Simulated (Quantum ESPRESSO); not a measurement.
Output of a Quantum ESPRESSO run (abridged):

```
     file Zn.pbe-dn-kjpaw_psl.1.0.0.UPF: wavefunction(s)  4S 3D renormalized
     G-vector sticks info
     --------------------
     sticks:   dense  smooth     PW     G-vecs:    dense   smooth      PW
     Sum         511     337    109                67851    36789    6355

     bravais-lattice index     =            0
     lattice parameter (alat)  =       4.9404  a.u.
     unit-cell volume          =     771.3221 (a.u.)^3
     number of atoms/cell      =            4
     number of atomic types    =            1
     number of electrons       =        48.00
     number of Kohn-Sham states=           29
     kinetic-energy cutoff     =      50.0000  Ry
     charge density cutoff     =     300.0000  Ry
     scf convergence threshold =      1.0E-10
     mixing beta               =       0.4000
     number of iterations used =            8  plain     mixing
     Exchange-correlation= PBESOL
                           (   1   4  10   8   0   0   0)

     crystal axes: (cart. coord. in units of alat)
               a(1) = (   1.000000   0.000000   0.000000 )
               a(2) = (  -0.500000   0.866025   0.000000 )
               a(3) = (   0.000000   0.000000   7.386052 )

     reciprocal axes: (cart. coord. in units 2 pi/alat)
               b(1) = (  1.000000  0.577350 -0.000000 )
               b(2) = (  0.000000  1.154701  0.000000 )
               b(3) = (  0.000000 -0.000000  0.135390 )

     ./Zn.pbe-dn-kjpaw_psl.1.0.0.UPF
     Pseudo is Projector augmented-wave + core cor, Zval = 12.0
     Shape of augmentation charge: PSQ
     Using radial grid of 1201 points,  6 beta functions with:
     Q(r) pseudized with 0 coefficients

     atomic species   valence    mass     pseudopotential
     Zn               12.00    65.38000     Zn( 1.00)

     No symmetry found

   Cartesian axes

     site n.     atom                  positions (alat units)
   [... lines left out ...]
         3        Zn     tau(   3) = (  -0.0177610   0.5604622   4.1478667  )
         4        Zn     tau(   4) = (   0.5087645   0.2927538   5.1161486  )

   Crystallographic axes

     site n.     atom                  positions (cryst. coord.)
         1        Zn     tau(   1) = (  0.3453210  0.6315320  0.3127610  )
         2        Zn     tau(   2) = (  0.6710710  0.3832600  0.4329810  )
         3        Zn     tau(   3) = (  0.3058220  0.6471660  0.5615810  )
         4        Zn     tau(   4) = (  0.6777860  0.3380430  0.6926770  )

     number of k points=    34  Marzari-Vanderbilt smearing, width (Ry)=  0.0100
                       cart. coord. in units 2pi/alat
        k(    1) = (   0.0000000   0.0000000   0.0000000), wk =   0.0312500
        k(    2) = (   0.0000000   0.1443376   0.0000000), wk =   0.0625000
        k(    3) = (   0.0000000   0.2886752   0.0000000), wk =   0.0625000
   [... 31 lines left out ...]

     Dense  grid:    67851 G-vectors     FFT dimensions: (  27,  27, 216)

     Smooth grid:    36789 G-vectors     FFT dimensions: (  24,  24, 180)

     Initial potential from superposition of free atoms

     starting charge      47.9857, renormalised to      48.0000

     negative rho (up, down):  1.653E-04 0.000E+00
     Self-consistent Calculation

     iteration #  1     ecut=    50.00 Ry     beta= 0.40
     Davidson diagonalization with overlap

---- Real-time Memory Report at c_bands before calling an iterative solver
           254 MiB given to the printing process from OS
           110 MiB allocation reported by mallinfo(arena+hblkhd)
------------------
     ethr =  1.00E-02,  avg # of iterations =  4.2

     Threshold (ethr) on eigenvalues was too large:
     Diagonalizing with lowered threshold

     Davidson diagonalization with overlap

---- Real-time Memory Report at c_bands before calling an iterative solver
           338 MiB given to the printing process from OS
           128 MiB allocation reported by mallinfo(arena+hblkhd)
------------------
     ethr =  2.14E-04,  avg # of iterations =  3.4

     negative rho (up, down):  1.899E-04 0.000E+00

     total energy              =    -963.59995648 Ry
     estimated scf accuracy    <       0.10804337 Ry

     iteration #  2     ecut=    50.00 Ry     beta= 0.40
     Davidson diagonalization with overlap

   [... lines left out ...]
     estimated scf accuracy    <       0.58524900 Ry

   [... 11 blocks of this kind left out ...]

     iteration # 15     ecut=    50.00 Ry     beta= 0.40
     Davidson diagonalization with overlap

---- Real-time Memory Report at c_bands before calling an iterative solver
           357 MiB given to the printing process from OS
           147 MiB allocation reported by mallinfo(arena+hblkhd)
------------------
     ethr =  4.40E-13,  avg # of iterations =  2.0

     negative rho (up, down):  2.947E-04 0.000E+00

     total energy              =    -963.64470181 Ry
     estimated scf accuracy    <          1.4E-10 Ry

     iteration # 16     ecut=    50.00 Ry     beta= 0.40
     Davidson diagonalization with overlap

---- Real-time Memory Report at c_bands before calling an iterative solver
           357 MiB given to the printing process from OS
           147 MiB allocation reported by mallinfo(arena+hblkhd)
------------------
     ethr =  2.86E-13,  avg # of iterations =  1.0

     negative rho (up, down):  2.947E-04 0.000E+00
     End of self-consistent calculation

          k = 0.0000 0.0000 0.0000 (  4691 PWs)   bands (ev):

    -6.5963  -5.8221  -5.0348  -4.8523  -4.0246  -3.8949  -3.7750  -3.7713
    -3.7613  -3.7512  -3.7445  -3.7419  -3.7184  -3.6916  -3.3346  -3.2745
    -3.2501  -3.2170  -3.1826  -3.1719  -3.1514  -3.0679  -2.9733  -0.8967
     1.1995   4.3267   6.8902   8.2742   8.3663

     occupation numbers
     1.0000   1.0000   1.0000   1.0000   1.0000   1.0000   1.0000   1.0000
     1.0000   1.0000   1.0000   1.0000   1.0000   1.0000   1.0000   1.0000
     1.0000   1.0000   1.0000   1.0000   1.0000   1.0000   1.0000   1.0000
     1.0000   0.0000   0.0000   0.0000   0.0000

          k = 0.0000 0.1443 0.0000 (  4667 PWs)   bands (ev):

    -6.1280  -5.3825  -4.7254  -4.6263  -3.9797  -3.9030  -3.8315  -3.8076
    -3.7949  -3.7682  -3.6593  -3.6459  -3.6323  -3.5884  -3.5430  -3.3756
    -3.3606  -3.3113  -3.2747  -3.1879  -3.1817  -3.0745  -2.5067  -0.5457
     1.8298   4.7930   7.3288   8.7325   8.8184

     occupation numbers
     1.0000   1.0000   1.0000   1.0000   1.0000   1.0000   1.0000   1.0000
     1.0000   1.0000   1.0000   1.0000   1.0000   1.0000   1.0000   1.0000
     1.0000   1.0000   1.0000   1.0000   1.0000   1.0000   1.0000   1.0000
     1.0000   0.0000   0.0000   0.0000   0.0000

   [... 32 blocks of this kind left out ...]

     the Fermi energy is     3.7582 ev

!    total energy              =    -963.64470181 Ry
     estimated scf accuracy    <          1.1E-11 Ry
     smearing contrib. (-TS)   =       0.00026850 Ry
     internal energy E=F+TS    =    -963.64497031 Ry

     The total energy is F=E-TS. E is the sum of the following terms:
     one-electron contribution =   -2349.69586995 Ry
     hartree contribution      =    1228.54365982 Ry
     xc contribution           =    -186.67769333 Ry
     ewald contribution        =     716.65916401 Ry
     one-center paw contrib.   =    -372.47423085 Ry
      -> PAW hartree energy AE =     488.38826612 Ry
      -> PAW hartree energy PS =    -485.90457791 Ry
      -> PAW xc energy AE      =    -561.04660228 Ry
      -> PAW xc energy PS      =     186.08868322 Ry
      -> total E_H with PAW    =    1231.02734803 Ry
      -> total E_XC with PAW   =    -561.63561240 Ry

     convergence has been achieved in  16 iterations

     negative rho (up, down):  2.947E-04 0.000E+00

     Forces acting on atoms (cartesian axes, Ry/au):

     atom    1 type  1   force =    -0.00361110    0.00268020   -0.00420132
     atom    2 type  1   force =     0.00354653   -0.00377666    0.02072959
     atom    3 type  1   force =     0.00097336    0.00129240   -0.01281570
     atom    4 type  1   force =    -0.00090879   -0.00019593   -0.00371258

     Total force =     0.025999     Total SCF correction =     0.000022

     negative rho (up, down):  2.947E-04 0.000E+00
          total   stress  (Ry/bohr**3)                   (kbar)     P=      -31.81
  -0.00020865  -0.00000324   0.00001526          -30.69       -0.48        2.24
  -0.00000324  -0.00026635  -0.00000978           -0.48      -39.18       -1.44
   0.00001526  -0.00000978  -0.00017378            2.24       -1.44      -25.56

   JOB DONE.
```

Problem. What input produced this log?

Solution. Other spellings and defaults could give the same log, and not every line can be read from it. The input that was run (DFT, PBEsol, plane waves, PSlibrary PAW (PBE) pseudopotentials):

```fortran
&CONTROL
    calculation = 'scf'
    prefix = 'pwscf'
    outdir = './work'
    pseudo_dir = './'
    verbosity = 'high'
    tprnfor = .true.
    tstress = .true.
/
&SYSTEM
    ibrav = 0
    celldm(1) = 4.9404243912
    nat = 4
    ntyp = 1
    ecutwfc = 50
    ecutrho = 300
    occupations = 'smearing'
    smearing = 'cold'
    degauss = 0.0099958
    input_dft = 'pbesol'
/
&ELECTRONS
    conv_thr = 1e-10
    mixing_beta = 0.4
/
ATOMIC_SPECIES
Zn    65.3800  Zn.pbe-dn-kjpaw_psl.1.0.0.UPF
ATOMIC_POSITIONS {alat}
Zn    0.0295550000    0.5469227131    2.3100691403
Zn    0.4794410000    0.3319128707    3.1980203621
Zn   -0.0177610000    0.5604621532    4.1478667030
Zn    0.5087645000    0.2927538030    5.1161486308
K_POINTS {automatic}
8 8 1  0 0 0
CELL_PARAMETERS {alat}
   1.0000000000     0.0000000000     0.0000000000
  -0.5000000000     0.8660253370     0.0000000000
   0.0000000000     0.0000000000     7.3860524182
```

The starting cell comes from a database of computed structures (which also holds hypothetical and non-ambient phases and stackings), without a prior relaxation at this level. The slab is cut from that crystal, and its faces are unrelaxed. Its atoms were displaced at random.
